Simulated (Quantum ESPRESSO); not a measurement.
A self-consistent single point of FeS₂ (Pa-3, 12 atoms in the cell) with Quantum ESPRESSO.

Level of theory: LDA (PW92)+U, PseudoDojo standard norm-conserving (LDA) pseudopotentials (plane waves; Quantum ESPRESSO).

```yaml
crystal:
  lattice:
    - [5.28187, 0.00000, 0.00000]
    - [0.00000, 5.28187, 0.00000]
    - [0.00000, 0.00000, 5.28187]
  atoms:
    - { symbol: Fe, position: [0.00000, 0.50000, 0.50000] }
    - { symbol: Fe, position: [0.50000, 0.50000, 0.00000] }
    - { symbol: Fe, position: [0.50000, 0.00000, 0.50000] }
    - { symbol: Fe, position: [0.00000, 0.00000, 0.00000] }
    - { symbol: S, position: [0.38538, 0.11462, 0.88538] }
    - { symbol: S, position: [0.61462, 0.88538, 0.11462] }
    - { symbol: S, position: [0.11462, 0.88538, 0.38538] }
    - { symbol: S, position: [0.88538, 0.11462, 0.61462] }
    - { symbol: S, position: [0.88538, 0.38538, 0.11462] }
    - { symbol: S, position: [0.11462, 0.61462, 0.88538] }
    - { symbol: S, position: [0.61462, 0.61462, 0.61462] }
    - { symbol: S, position: [0.38538, 0.38538, 0.38538] }
```

Reference input (self-consistent single point, DFT, LDA (PW92), plane waves, PseudoDojo standard norm-conserving (LDA) pseudopotentials): ecutwfc = 90 Ry; occupations = smearing; smearing = fd; degauss = 0.0036749 Ry; potentials = {Fe: Fe.upf, S: S.upf}; K_POINTS = automatic 3 3 3 0 0 0; conv_thr = 1e-10 Ry. This run's input differs from it in these lines:

```diff
@@ -42,2 +42,4 @@
 3 3 3  0 0 0
+HUBBARD {ortho-atomic}
+U Fe-3d 5
```

Output, abridged:

```
     Self-consistent Calculation

     iteration #  1     ecut=    90.00 Ry     beta= 0.70

     =================== HUBBARD OCCUPATIONS ===================
     ------------------------ ATOM    1 ------------------------
     Tr[ns(  1)] =   8.04614
     eigenvalues:
       0.614  0.614  0.929  0.929  0.937
   [... 3 blocks of this kind left out ...]

     Number of occupied Hubbard levels =   32.1846

     total energy              =   -1175.93344577 Ry
     estimated scf accuracy    <       3.60225246 Ry

     iteration #  2     ecut=    90.00 Ry     beta= 0.70

     total energy              =   -1173.42331733 Ry
     estimated scf accuracy    <      48.11500567 Ry

     iteration #  3     ecut=    90.00 Ry     beta= 0.70

     total energy              =   -1178.36017679 Ry
     estimated scf accuracy    <       0.15127433 Ry

   [... 9 blocks of this kind left out ...]

     iteration # 13     ecut=    90.00 Ry     beta= 0.70

     total energy              =   -1178.40652604 Ry
     estimated scf accuracy    <          1.9E-10 Ry

     iteration # 14     ecut=    90.00 Ry     beta= 0.70
     End of self-consistent calculation

     =================== HUBBARD OCCUPATIONS ===================
     ------------------------ ATOM    1 ------------------------
     Tr[ns(  1)] =   7.10627
     eigenvalues:
       0.394  0.394  0.916  0.916  0.935

     Number of occupied Hubbard levels =   28.4251

     the Fermi energy is    13.6893 ev

!    total energy              =   -1178.40652604 Ry
     estimated scf accuracy    <          1.4E-11 Ry
     smearing contrib. (-TS)   =      -0.00000001 Ry
     internal energy E=F+TS    =   -1178.40652603 Ry

     Hubbard energy            =       1.01866857 Ry

     convergence has been achieved in  14 iterations

     Forces acting on atoms (cartesian axes, Ry/au):

     atom    1 type  1   force =     0.00000000    0.00000000    0.00000000
   [... lines left out ...]

     Total force =     0.022228     Total SCF correction =     0.000000

          total   stress  (Ry/bohr**3)                   (kbar)     P=       68.52
   0.00046577   0.00000000   0.00000000           68.52        0.00        0.00
   0.00000000   0.00046577   0.00000000            0.00       68.52        0.00
   0.00000000   0.00000000   0.00046577            0.00        0.00       68.52

   JOB DONE.
```

The run converged in 14 iterations. Against the reference run the pressure goes from 0.56 to 6.85 GPa, the largest force goes from 0.783 to 0.202 eV/Å and the gap on the mesh goes from 0.603 to 1.541 eV.

The starting cell comes from a database of computed structures (which also holds hypothetical and non-ambient phases and stackings), without a prior relaxation at this level. Its lattice was rescaled by a random factor within 2.5 % of one. Spin polarisation is off. The U value is a test value, and with U on an open shell several self-consistent states can exist. With a pressure of about 7 GPa the cell is away from its equilibrium volume at this level.

Cost on one core of a shared machine: roughly 2 min.
